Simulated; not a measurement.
A (5,5) blue phosphorus nanotube, off equilibrium:

```yaml
crystal:
  lattice:
    - [21.50000, 0.00000, 0.00000]
    - [0.00000, 21.50000, 0.00000]
    - [0.00000, 0.00000, 3.28000]
  atoms:
    - { symbol: P, position: [0.67747, 0.53772, 0.50000] }
    - { symbol: P, position: [0.71844, 0.59726, 0.00000] }
    - { symbol: P, position: [0.62141, 0.63483, 0.00000] }
    - { symbol: P, position: [0.61956, 0.70708, 0.50000] }
    - { symbol: P, position: [0.51897, 0.68044, 0.50000] }
    - { symbol: P, position: [0.47501, 0.73780, 0.00000] }
    - { symbol: P, position: [0.40928, 0.65713, 0.00000] }
    - { symbol: P, position: [0.34000, 0.67769, 0.50000] }
    - { symbol: P, position: [0.33425, 0.57380, 0.50000] }
    - { symbol: P, position: [0.26611, 0.54971, 0.00000] }
    - { symbol: P, position: [0.32253, 0.46228, 0.00000] }
    - { symbol: P, position: [0.28156, 0.40274, 0.50000] }
    - { symbol: P, position: [0.37859, 0.36517, 0.50000] }
    - { symbol: P, position: [0.38044, 0.29292, 0.00000] }
    - { symbol: P, position: [0.48103, 0.31956, 0.00000] }
    - { symbol: P, position: [0.52499, 0.26220, 0.50000] }
    - { symbol: P, position: [0.59072, 0.34287, 0.50000] }
    - { symbol: P, position: [0.66000, 0.32231, 0.00000] }
    - { symbol: P, position: [0.66575, 0.42620, 0.00000] }
    - { symbol: P, position: [0.73389, 0.45029, 0.50000] }
```

All values below come from PBE (plane waves to 420 eV, PAW). Mesh 1×1×10. No spin polarisation. One-dimensional cell, images about 11 Å apart. A hypothetical model, rolled from the flat sheet. Fermi–Dirac width 0.02 eV.

Problem. What forces act on the atoms (eV/Å, in the order given)?

Solution. 
```csv
atom,Fx,Fy,Fz
P1,-0.192,0.177,0.000
P2,0.420,0.010,0.000
P3,-0.259,0.030,0.000
P4,0.334,0.255,0.000
P5,-0.228,-0.128,0.000
P6,0.120,0.403,0.000
P7,-0.109,-0.237,0.000
P8,-0.140,0.397,0.000
P9,0.051,-0.256,0.000
P10,-0.346,0.239,0.000
P11,0.192,-0.177,0.000
P12,-0.420,-0.010,0.000
P13,0.259,-0.030,0.000
P14,-0.334,-0.255,0.000
P15,0.228,0.128,0.000
P16,-0.120,-0.403,0.000
P17,0.109,0.237,0.000
P18,0.140,-0.397,0.000
P19,-0.051,0.256,0.000
P20,0.346,-0.239,0.000
```
